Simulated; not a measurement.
All values below come from PBE (plane waves to 420 eV, PAW).

Electrostatic potential energy of an electron, averaged over planes parallel to the surface, in eV from the highest filled level, for the (115) surface of silicon, 2 pairs of surface atoms bonded, Ge on one of 6 surface atoms, Cl on every dangling bond (bottom of the slab: built like the top, H on every dangling bond, free):

```csv
z (Å),V (eV)
3.85,4.92
4.15,4.92
4.44,4.92
4.74,4.92
5.04,4.92
5.33,4.92
5.63,4.92
5.93,4.92
6.22,4.91
6.52,4.91
6.81,4.90
7.11,4.89
7.41,4.84
7.70,4.73
8.00,4.39
8.30,3.88
8.59,3.70
8.89,2.67
9.19,0.52
9.48,-0.81
9.78,-1.94
10.07,-3.24
10.37,-4.09
10.67,-4.53
10.96,-4.81
11.26,-4.97
11.56,-4.75
11.85,-4.48
12.15,-4.32
12.44,-4.38
12.74,-4.30
13.04,-4.22
13.33,-4.39
13.63,-4.45
13.93,-4.27
14.22,-4.23
14.52,-4.40
14.81,-4.38
15.11,-4.26
15.41,-4.34
15.70,-4.45
16.00,-4.33
16.30,-4.27
16.59,-4.39
16.89,-4.36
17.19,-4.19
17.48,-4.29
17.78,-4.51
18.07,-4.47
18.37,-4.28
18.67,-4.29
18.96,-4.31
19.26,-4.30
19.56,-4.60
19.85,-4.92
20.15,-4.95
20.44,-4.47
20.74,-4.12
21.04,-3.89
21.33,-3.23
21.63,-1.91
21.93,-0.86
22.22,-0.98
22.52,-1.29
22.81,-1.26
23.11,-0.75
23.41,0.70
23.70,2.22
24.00,3.47
24.30,4.83
24.59,5.67
24.89,5.95
25.19,6.05
25.48,6.08
25.78,6.09
26.07,6.10
26.37,6.10
26.67,6.10
26.96,6.10
27.26,6.10
27.56,6.10
27.85,6.10
```

Slab: 60 atoms, 15.8 Å thick at the start with caps and adatoms; k 4x3x1, smearing 0.025 eV, dipole-corrected; 8 atoms held, the rest relaxed; no symmetry held; no spin, no spin-orbit, no U. It is one candidate, not shown to be the stable structure of the face.

### Question
The surface cell has an area of 77.74 Å². What dipole along the normal does the step between the two vacuum levels imply?

### Answer
the top vacuum level lies 1.18 eV above the bottom one; p = −ε₀ A ΔV (ε₀ = 0.005526 e/(V·Å)) gives -0.51 e·Å a cell.
